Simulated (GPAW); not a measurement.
## Zone-centre phonon calculation of AlSb (F-43m, 2 atoms in the cell) at several settings

```
AlSb
1.0
    0.00000     3.09994     3.09994
    3.09994     0.00000     3.09994
    3.09994     3.09994     0.00000
Al Sb
1 1
Direct
  0.00000   0.00000   0.00000
  0.75000   0.75000   0.75000
```

Base: PBEsol, GPAW PAW datasets PBEsol (made by gpaw-setup) (GPAW). Its settings: mode = pw; ecut = 550 eV; xc = PBEsol; kpts = 5 5 5; mesh shift (steps) = 0 0 0; occupations.name = fermi-dirac; occupations.width = 0 eV; nbands = -6; convergence.density = 1e-05 e/electron; convergence.energy = 1e-05 eV/electron; convergence.bands = -4; symmetry.symmorphic = false; symmetry.tolerance = 0.0005; maxiter = 120. Starting volume 29.79 Å³ per atom.

Each line gives the change from the base single point and the result:

- xc: PBEsol → LDA; symmetry.symmorphic: false → default; symmetry.tolerance: 0.0005 → default; symmetry.point_group: default → false; displacement: default → 0.02 Å; potentials: GPAW PAW datasets LDA (gpaw-data 1.0.1) [DFT LDA (Perdew-Wang 92), plane waves, GPAW PAW datasets LDA (gpaw-data 1.0.1)]: pressure -2.49 GPa; zone-centre frequencies (cm⁻¹; negative means imaginary) -18, 6, 9, 300, 300, 300.
- ecut: 550 eV → 385 eV; symmetry.symmorphic: false → default; symmetry.tolerance: 0.0005 → default; symmetry.point_group: default → false; displacement: default → 0.02 Å: zone-centre frequencies (cm⁻¹; negative means imaginary) 9, 10, 12, 305, 305, 305.
- symmetry.symmorphic: false → default; symmetry.tolerance: 0.0005 → default; symmetry.point_group: default → false; displacement: default → 0.02 Å: pressure -1.19 GPa; zone-centre frequencies (cm⁻¹; negative means imaginary) 6, 7, 9, 305, 305, 305.

The starting cell comes from a database of computed structures (which also holds hypothetical and non-ambient phases and stackings), without a prior relaxation at this level. Its lattice was rescaled by a random factor within 2.5 % of one.

Frequencies belong to this unrelaxed cell, and polar modes hold no LO-TO splitting. The three lowest modes in each line are the acoustic ones, which are exactly zero at the zone centre by translation. Their nonzero values, the imaginary one under LDA included, are numerical noise and no sign of an instability.
